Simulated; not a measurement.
A structure of Ni-slab on La2O3(0001)-slab (a run towards one local minimum of the spacing) (the planes next to the gap being O below and Ni above; layers strained to one cell; started ferromagnetic) off equilibrium:

```yaml
crystal:
  lattice:
    - [6.66917, 0.00000, 0.00000]
    - [-3.33458, 5.77567, 0.00000]
    - [0.00000, 0.00000, 36.69300]
  atoms:
    - { symbol: O, position: [0.33333, 0.33333, 0.24528] }
    - { symbol: O, position: [0.66667, 0.00000, 0.24528] }
    - { symbol: O, position: [0.00000, 0.66667, 0.24528] }
    - { symbol: La, position: [0.33333, 0.00000, 0.26363] }
    - { symbol: La, position: [0.66667, 0.66667, 0.26363] }
    - { symbol: La, position: [0.00000, 0.33333, 0.26363] }
    - { symbol: O, position: [0.00000, 0.00000, 0.30449] }
    - { symbol: O, position: [0.33333, 0.66667, 0.30449] }
    - { symbol: O, position: [0.66667, 0.33333, 0.30449] }
    - { symbol: La, position: [0.33333, 0.33333, 0.34535] }
    - { symbol: La, position: [0.66667, 0.00000, 0.34535] }
    - { symbol: La, position: [0.00000, 0.66667, 0.34535] }
    - { symbol: O, position: [0.33333, 0.00000, 0.36370] }
    - { symbol: O, position: [0.66667, 0.66667, 0.36370] }
    - { symbol: O, position: [0.00000, 0.33333, 0.36370] }
    - { symbol: O, position: [0.33333, 0.33333, 0.41207] }
    - { symbol: O, position: [0.66667, 0.00000, 0.41207] }
    - { symbol: O, position: [0.00000, 0.66667, 0.41207] }
    - { symbol: La, position: [0.33333, 0.00000, 0.43041] }
    - { symbol: La, position: [0.66667, 0.66667, 0.43041] }
    - { symbol: La, position: [0.00000, 0.33333, 0.43041] }
    - { symbol: O, position: [0.00000, 0.00000, 0.47128] }
    - { symbol: O, position: [0.33333, 0.66667, 0.47128] }
    - { symbol: O, position: [0.66667, 0.33333, 0.47128] }
    - { symbol: La, position: [0.33333, 0.33333, 0.51214] }
    - { symbol: La, position: [0.66667, 0.00000, 0.51214] }
    - { symbol: La, position: [0.00000, 0.66667, 0.51214] }
    - { symbol: O, position: [0.33333, 0.00000, 0.53049] }
    - { symbol: O, position: [0.66667, 0.66667, 0.53049] }
    - { symbol: O, position: [0.00000, 0.33333, 0.53049] }
    - { symbol: Ni, position: [0.00000, 0.00000, 0.59045], spin: 0.7 }
    - { symbol: Ni, position: [0.14286, 0.42857, 0.59045], spin: 0.7 }
    - { symbol: Ni, position: [0.28571, 0.85714, 0.59045], spin: 0.7 }
    - { symbol: Ni, position: [0.42857, 0.28571, 0.59045], spin: 0.7 }
    - { symbol: Ni, position: [0.57143, 0.71429, 0.59045], spin: 0.7 }
    - { symbol: Ni, position: [0.71429, 0.14286, 0.59045], spin: 0.7 }
    - { symbol: Ni, position: [0.85714, 0.57143, 0.59045], spin: 0.7 }
    - { symbol: Ni, position: [0.80952, 0.76190, 0.64520], spin: 0.7 }
    - { symbol: Ni, position: [0.95238, 0.19048, 0.64520], spin: 0.7 }
    - { symbol: Ni, position: [0.09524, 0.61905, 0.64520], spin: 0.7 }
    - { symbol: Ni, position: [0.23810, 0.04762, 0.64520], spin: 0.7 }
    - { symbol: Ni, position: [0.38095, 0.47619, 0.64520], spin: 0.7 }
    - { symbol: Ni, position: [0.52381, 0.90476, 0.64520], spin: 0.7 }
    - { symbol: Ni, position: [0.66667, 0.33333, 0.64520], spin: 0.7 }
    - { symbol: Ni, position: [0.76191, 0.95238, 0.69996], spin: 0.7 }
    - { symbol: Ni, position: [0.90476, 0.38095, 0.69996], spin: 0.7 }
    - { symbol: Ni, position: [0.04762, 0.80952, 0.69996], spin: 0.7 }
    - { symbol: Ni, position: [0.19048, 0.23810, 0.69996], spin: 0.7 }
    - { symbol: Ni, position: [0.33333, 0.66667, 0.69996], spin: 0.7 }
    - { symbol: Ni, position: [0.47619, 0.09524, 0.69996], spin: 0.7 }
    - { symbol: Ni, position: [0.61905, 0.52381, 0.69996], spin: 0.7 }
    - { symbol: Ni, position: [0.00000, 0.00000, 0.75471], spin: 0.7 }
    - { symbol: Ni, position: [0.14286, 0.42857, 0.75471], spin: 0.7 }
    - { symbol: Ni, position: [0.28571, 0.85714, 0.75471], spin: 0.7 }
    - { symbol: Ni, position: [0.42857, 0.28571, 0.75471], spin: 0.7 }
    - { symbol: Ni, position: [0.57143, 0.71429, 0.75471], spin: 0.7 }
    - { symbol: Ni, position: [0.71429, 0.14286, 0.75471], spin: 0.7 }
    - { symbol: Ni, position: [0.85714, 0.57143, 0.75471], spin: 0.7 }
```

These are PBE+D3(BJ) (plane waves to 420 eV, PAW) values and carry that method's errors. Scalar-relativistic, without spin–orbit coupling. Its k-point mesh 6×6×1, Fermi–Dirac width 0.05 eV. A dipole correction is on.

Task: What forces act on the atoms (eV/Å, in the order given)?

Result: 
```csv
atom,Fx,Fy,Fz
O1,0.000,0.000,0.037
O2,0.000,0.000,0.037
O3,0.000,0.000,0.037
La4,0.000,0.000,-0.372
La5,0.000,0.000,-0.372
La6,0.000,0.000,-0.372
O7,0.000,0.000,0.099
O8,0.000,0.000,0.099
O9,0.000,0.000,0.099
La10,0.000,0.000,-0.081
La11,0.000,0.000,-0.081
La12,0.000,0.000,-0.081
O13,0.000,0.000,0.060
O14,0.000,0.000,0.060
O15,0.000,0.000,0.060
O16,0.001,0.000,-0.056
O17,-0.001,0.000,-0.056
O18,0.000,-0.001,-0.056
La19,-0.001,-0.004,0.106
La20,-0.003,0.003,0.106
La21,0.004,0.001,0.106
O22,0.000,0.000,-0.029
O23,0.000,0.000,-0.030
O24,0.000,0.000,-0.026
La25,-0.043,0.028,0.330
La26,-0.003,-0.052,0.330
La27,0.046,0.023,0.330
O28,-0.017,-0.263,0.162
O29,-0.219,0.146,0.162
O30,0.236,0.117,0.162
Ni31,0.000,0.000,0.538
Ni32,-0.273,-0.222,-0.543
Ni33,-0.056,0.348,-0.543
Ni34,0.089,-0.117,0.663
Ni35,0.329,-0.126,-0.543
Ni36,0.057,0.135,0.663
Ni37,-0.146,-0.018,0.663
Ni38,0.043,0.045,0.087
Ni39,0.017,-0.060,0.087
Ni40,-0.028,0.075,-0.169
Ni41,-0.060,0.015,0.087
Ni42,-0.051,-0.062,-0.169
Ni43,0.079,-0.013,-0.169
Ni44,0.000,0.000,0.135
Ni45,0.009,-0.001,0.012
Ni46,0.011,0.001,-0.026
Ni47,-0.004,0.008,0.012
Ni48,-0.005,-0.007,0.012
Ni49,0.000,0.000,-0.078
Ni50,-0.004,-0.010,-0.026
Ni51,-0.007,0.009,-0.026
Ni52,0.000,0.000,-0.191
Ni53,0.002,-0.016,-0.213
Ni54,-0.014,0.006,-0.213
Ni55,-0.014,0.015,-0.201
Ni56,0.013,0.009,-0.213
Ni57,-0.006,-0.020,-0.201
Ni58,0.020,0.005,-0.201
```
